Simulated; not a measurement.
Consider SiC (space group P6_3mc, No. 186; a = 3.094 Å, c = 10.129 Å). Axes: x lies along a and z along c of the hexagonal cell.

Computed with PBE/PAW, without spin-orbit coupling.

Before the change:

| Item | Result |
|---|---|
| Valence-band top at Γ | 0.00, 0.00, -0.05 eV |
| Smallest direct gap | 3.34 eV |
| Shortest interatomic distance | 1.893 Å |

Perturbation: a pure shear with ε_xz = ε_zx = 0.0200; the atoms relax in the strained cell.

Problem. How does this affect the valence-band top at Γ?

Solution. The valence-band top at Γ (three highest levels, from the VBM) changes from 0.00, 0.00, -0.05 eV to 0.00, -0.13, -0.31 eV.

Problem. How does this affect the valley order?

Solution. The valley order (the lowest conduction-band minima on the path, energy above the VBM, named in the base's zone) amounts to M (1/2, 1/2, 0) 2.02 eV; M (0, 1/2, 0) 2.11 eV; L (1/2, 1/2, 1/2) 2.44 eV.

Problem. Predict the new smallest direct gap.

Solution. The smallest direct gap shrinks by 0.08 eV, from 3.34 eV to 3.26 eV.

Problem. Predict the new shortest interatomic distance.

Solution. The shortest interatomic distance decreases by 0.010 Å (1.893 Å → 1.883 Å).

Problem. Predict the new energy relative to the base.

Solution. The energy grows by 8.2 meV/atom.

Whether these cells are dynamically stable was not tested.
